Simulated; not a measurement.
Related cells compared by their work function (top / bottom face where they differ).

Cell A: a slab of Zr (hcp, P6₃/mmc) cut along (0001), 37 atoms, hexagonal cell of 9.69 Å (81.3 Å²), symmetry P3m1 within 0.02 Å, 8.7 Å thick under 16 Å of vacuum, in-plane vectors held at the crystal's; planes from bottom to top: Zr9 × 4 | H; added, foreign or displaced atoms, above the top plane: H bound to 3 Zr at 2.14 Å; spin state with PBE: run without spin, k-point mesh 5×5×1.
```
Zr36H
1.0
    9.69183     0.00000     0.00000
    4.84591     8.39337     0.00000
    0.00000     0.00000    24.80267
Zr H
36 1
Direct
  0.88821   0.22256   0.32592
  0.22256   0.22256   0.32592
  0.55579   0.22175   0.32672
  0.88860   0.55612   0.32606
  0.22175   0.55579   0.32672
  0.55579   0.55579   0.32672
  0.88860   0.88860   0.32606
  0.22256   0.88821   0.32592
  0.55612   0.88860   0.32606
  0.99979   0.99979   0.42387
  0.33376   0.99979   0.42387
  0.66683   0.99967   0.42491
  0.99979   0.33376   0.42387
  0.33328   0.33328   0.42489
  0.66678   0.33328   0.42489
  0.99967   0.66683   0.42491
  0.33328   0.66678   0.42489
  0.66683   0.66683   0.42491
  0.88913   0.22210   0.53193
  0.22210   0.22210   0.53193
  0.55547   0.22240   0.53414
  0.88903   0.55526   0.53276
  0.22240   0.55547   0.53414
  0.55547   0.55547   0.53414
  0.88903   0.88903   0.53276
  0.22210   0.88913   0.53193
  0.55526   0.88903   0.53276
  0.00051   0.00051   0.63064
  0.33231   0.00051   0.63064
  0.66784   0.99765   0.63149
  0.00051   0.33231   0.63064
  0.33359   0.33359   0.63248
  0.66615   0.33359   0.63248
  0.99765   0.66784   0.63149
  0.33359   0.66615   0.63248
  0.66784   0.66784   0.63149
  0.44444   0.44444   0.67505
```

Cell B: a slab of Zr (hcp, P6₃/mmc) cut along (0001), 37 atoms, hexagonal cell of 9.69 Å (81.3 Å²), symmetry P3m1 within 0.02 Å, 7.6 Å thick under 16 Å of vacuum, in-plane vectors held at the crystal's; planes from bottom to top: Zr9 × 3 | H | Zr9; added, foreign or displaced atoms, within the planes: H bound to 6 Zr at 2.24–2.28 Å; spin state with PBE: run without spin, k-point mesh 5×5×1.
```yaml
crystal:
  lattice:
    - [9.69183, 0.00000, 0.00000]
    - [4.84591, 8.39337, 0.00000]
    - [0.00000, 0.00000, 23.74852]
  atoms:
    - { symbol: Zr, position: [0.88890, 0.22250, 0.34039] }
    - { symbol: Zr, position: [0.22255, 0.22255, 0.34039] }
    - { symbol: Zr, position: [0.55594, 0.22199, 0.34109] }
    - { symbol: Zr, position: [0.88880, 0.55620, 0.34029] }
    - { symbol: Zr, position: [0.22199, 0.55594, 0.34109] }
    - { symbol: Zr, position: [0.55588, 0.55588, 0.34110] }
    - { symbol: Zr, position: [0.88883, 0.88883, 0.34030] }
    - { symbol: Zr, position: [0.22250, 0.88890, 0.34039] }
    - { symbol: Zr, position: [0.55620, 0.88880, 0.34029] }
    - { symbol: Zr, position: [0.00007, 0.00007, 0.44287] }
    - { symbol: Zr, position: [0.33363, 0.00013, 0.44287] }
    - { symbol: Zr, position: [0.66712, 0.99951, 0.44355] }
    - { symbol: Zr, position: [0.00013, 0.33363, 0.44287] }
    - { symbol: Zr, position: [0.33358, 0.33358, 0.44358] }
    - { symbol: Zr, position: [0.66681, 0.33349, 0.44357] }
    - { symbol: Zr, position: [0.99951, 0.66712, 0.44355] }
    - { symbol: Zr, position: [0.33349, 0.66681, 0.44357] }
    - { symbol: Zr, position: [0.66712, 0.66712, 0.44354] }
    - { symbol: Zr, position: [0.89148, 0.22118, 0.55583] }
    - { symbol: Zr, position: [0.22118, 0.22118, 0.55583] }
    - { symbol: Zr, position: [0.55894, 0.21593, 0.55744] }
    - { symbol: Zr, position: [0.88871, 0.55631, 0.55612] }
    - { symbol: Zr, position: [0.21593, 0.55894, 0.55744] }
    - { symbol: Zr, position: [0.55884, 0.55884, 0.55743] }
    - { symbol: Zr, position: [0.88870, 0.88870, 0.55612] }
    - { symbol: Zr, position: [0.22118, 0.89148, 0.55583] }
    - { symbol: Zr, position: [0.55631, 0.88871, 0.55612] }
    - { symbol: Zr, position: [0.99996, 0.99996, 0.65925] }
    - { symbol: Zr, position: [0.33375, 0.00001, 0.65927] }
    - { symbol: Zr, position: [0.66921, 0.99525, 0.66050] }
    - { symbol: Zr, position: [0.00001, 0.33375, 0.65927] }
    - { symbol: Zr, position: [0.33086, 0.33086, 0.65897] }
    - { symbol: Zr, position: [0.67206, 0.33082, 0.65898] }
    - { symbol: Zr, position: [0.99525, 0.66921, 0.66050] }
    - { symbol: Zr, position: [0.33082, 0.67206, 0.65898] }
    - { symbol: Zr, position: [0.66918, 0.66918, 0.66046] }
    - { symbol: H, position: [0.44458, 0.44458, 0.60930] }
```

All numbers come from an electronic-structure code, plane waves with PAW, the program's default PAW set, cutoff 420 eV, 500 eV for r2SCAN. The structures are at rest with PBE, within the held lattices; other levels are single points on them. Neutral cells; Fermi-Dirac smearing of at most 0.10 eV in the solids, energies taken to zero width. The lattices are those relaxed with PBE, so at other levels the solids can be strained, which adds to the spread. Larger cells are relaxed from a start prepared with the learned potential CHGNet, on a coarser mesh till forces fall under 0.03 eV/Å, which some starts already meet. No structure search was made; lower ones may exist. No correction for cell size. The runs are scalar-relativistic, without spin-orbit coupling. A dispersion term ran beside these levels; it doesn't touch the electrons. Vacuum level less Fermi level; the slabs are metallic.

Problem. What does r2SCAN give for the work function (top / bottom face where they differ) of each cell (eV)?

Solution. 
```
system       r2SCAN
------  -----------
A       4.22 / 4.25
B       4.27 / 4.24
```

With r2SCAN the top face's value differs by no more than 0.05 eV between the cells.

Problem. Does the picture change with the functional?

Solution. 
```tsv
cell	PBE
A	4.15
B	4.18 / 4.16
```

With PBE the top face's value differs by no more than 0.03 eV between the cells.
